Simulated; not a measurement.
A periodic model of amorphous Ge48Se72: The frame is taken from the quench, at a set temperature of 300 K (mean kinetic temperature of the stretch 309 K), run with the CHGNet potential and a short-range wall. The volume is set by the preparation, not predicted. It is a model cell: composition and starting density were chosen by hand, and all elements were melted together. Levels lie close to the Fermi energy in this frame, and no moments were tried. The stretch lasted under a few ps.

```xyz
120
Lattice="15.3162 0.0000 0.0000 0.0000 15.3162 0.0000 0.0000 0.0000 15.3162" Properties=species:S:1:pos:R:3 pbc="T T T"
Ge    12.6065    10.7039     7.1733
Ge     0.5241     7.3455     0.9494
Ge     3.6343    13.1103    15.0924
Ge    12.2738     6.6147    15.0203
Ge    10.5027     6.7573     2.5416
Ge     1.1870    11.3789     0.6117
Ge     3.5271    10.2320     9.3030
Ge     7.4803     2.7441     8.9662
Ge     1.1616     6.4380     5.0112
Ge     2.8335     7.1680    10.7684
Ge     3.7846     7.2343     3.2496
Ge    14.2397     9.2934    14.5290
Ge    12.4078    14.1905     4.7878
Ge     6.5000    14.6286    13.0275
Ge     7.4071    10.2137     5.7869
Ge    10.7926     2.6965    14.4918
Ge     7.0055    12.7131     8.6564
Ge     1.7249     3.5535     2.4632
Ge     7.6837    11.3069    15.2218
Ge    12.9222     7.3005     5.7096
Ge     5.0293     1.9501     5.8996
Ge     0.0471    10.1539     9.7676
Ge    11.4144     1.9167     4.7237
Ge    13.9602     3.5339    14.1483
Ge     7.9470     3.8611     0.0091
Ge    14.8090     0.6989     3.5396
Ge    14.9492     3.8209     9.9205
Ge     5.3843    11.7684     2.0110
Ge     4.7529     8.3600     6.3928
Ge    11.0717     2.7209     9.3127
Ge     9.9688    10.2400    13.3620
Ge     0.8057    11.9140     6.2162
Ge    12.6405     8.7539    11.9829
Ge     0.8621     2.3731    14.3754
Ge     2.1603    14.6295     5.8171
Ge     2.6308     2.1006    11.9494
Ge     7.3327     2.5772    12.3176
Ge     4.3831    12.4610    11.5541
Ge     8.1703    13.4890     4.6251
Ge     5.8173     6.0829    13.2762
Ge     7.5947     6.3656     3.6786
Ge     6.6760     8.2716     0.3380
Ge     3.7463     3.0542     9.3193
Ge    13.5773     4.9455     7.6234
Ge    11.6589     0.7676     0.6585
Ge    12.6538     0.3952    13.1105
Ge    11.8338    12.7536    11.5662
Ge    11.3016    14.4258     8.3458
Se    13.0894    14.3620    15.2681
Se     7.8986    10.5692     8.1957
Se     3.6738     3.5049     3.5027
Se     9.5911     2.9436     1.3924
Se    15.2841     4.9419     3.2249
Se     1.1739     1.3886     1.4809
Se     2.0630     8.6287     4.5329
Se    14.5922     5.7817    14.2524
Se    14.3664     7.9008    10.6170
Se     0.6126     0.9323    12.2934
Se     3.1424    10.3166    11.5714
Se    15.1158     3.2042     7.5757
Se     1.4018     1.3667     4.9831
Se     9.1117     4.4253     8.6139
Se     5.1490    10.4031     4.9586
Se     8.5415     8.3701     2.2022
Se    10.2398     0.3626    13.6038
Se    12.5182     2.8130    12.3324
Se     7.6797     1.0189    10.6496
Se    14.0842    10.9340     1.0154
Se    11.5964     8.6031     7.2904
Se     3.8621     0.2635     7.1477
Se     5.9395     4.2878    11.1874
Se     7.6962    12.9276     1.7726
Se     4.2150    12.5591     9.0010
Se    10.6299    10.0092    10.9410
Se    10.7529    15.1650     3.3303
Se     3.9399    14.0442     1.8553
Se    13.6534    11.6407     9.0009
Se    12.7221     3.0566     1.0563
Se     5.6096     0.0370     3.7848
Se    12.7266     7.8219     3.2976
Se     8.9908    11.1314     4.3356
Se    13.5869    14.6115    11.1843
Se     4.4798     8.9073     1.7530
Se     2.0943     4.8842     9.5328
Se    13.0988     0.7046     6.0907
Se    14.1467    10.7907     5.4031
Se     3.3235     6.4086    12.9866
Se     9.7008    12.4070    14.2776
Se     3.9152    14.3416    13.0265
Se     3.1105     3.0339    14.1416
Se    11.7078     6.7149    12.5367
Se    14.0127    10.8515    12.6900
Se     6.4297     1.9259    14.4379
Se     4.7012     8.0343     9.3019
Se    12.3880     4.7724     5.5633
Se     1.1606    13.0743    14.3713
Se     5.5335     3.6105     7.7001
Se    14.9936     6.9087     6.9446
Se     9.8704     1.1147     7.6494
Se     1.5161     9.0434    14.7594
Se    11.3112     9.3484    15.0763
Se     4.2418     0.8447    10.4211
Se     6.1328     5.4509     0.2673
Se     2.3175    12.7686     4.3560
Se     3.7116     5.9789     5.7407
Se    11.1470    12.7860     6.4105
Se     5.0005    11.2590    14.6404
Se     7.1718     7.6545     5.9686
Se     1.5937     9.9952     7.8432
Se     9.9905    13.3914    10.0045
Se     7.3166     7.8183    13.0170
Se     2.5992     6.0749     1.2866
Se     6.8078    12.4971    11.8335
Se     9.6972     5.3052     4.2115
Se    14.2884    13.4986     3.4736
Se     0.8573    13.6847     7.7460
Se     6.1864    13.0276     6.1923
Se     6.9575     1.8312     4.5885
Se    12.4366     5.0815     9.7551
Se     9.2563     4.1123    13.2620
```

Level of theory: PBE, scalar-relativistic without spin-orbit coupling, PAW (unnamed code default set, large-core Se) (plane waves to 420 eV). Sampling: the zone centre alone; Fermi-Dirac width 0.05 eV; no spin polarisation. One k-point is coarse where levels lie close to the Fermi energy, as here: forces can move by some tenths of an eV/Å on a denser mesh.

Task: What static pressure (without the ions' kinetic part) does the frame have on this sampling and cutoff?

Result: 1.24 GPa

Task: Which atoms bear the largest forces, and how large is the r.m.s. force component?

Result: Ge45 (1.98 eV/Å along [-0.43, -0.45, 0.78]), Ge22 (1.96 eV/Å along [0.02, -0.17, 0.99]), Ge33 (1.86 eV/Å along [0.06, 0.85, -0.52]), Se51 (1.83 eV/Å along [0.86, -0.13, 0.49]), Ge6 (1.76 eV/Å along [-0.28, -0.70, 0.66]), Ge20 (1.74 eV/Å along [-0.42, -0.17, -0.89]), Ge40 (1.63 eV/Å along [-0.53, -0.09, -0.85]), Se78 (1.62 eV/Å along [0.84, 0.43, -0.33]). The r.m.s. component is 0.56 eV/Å.
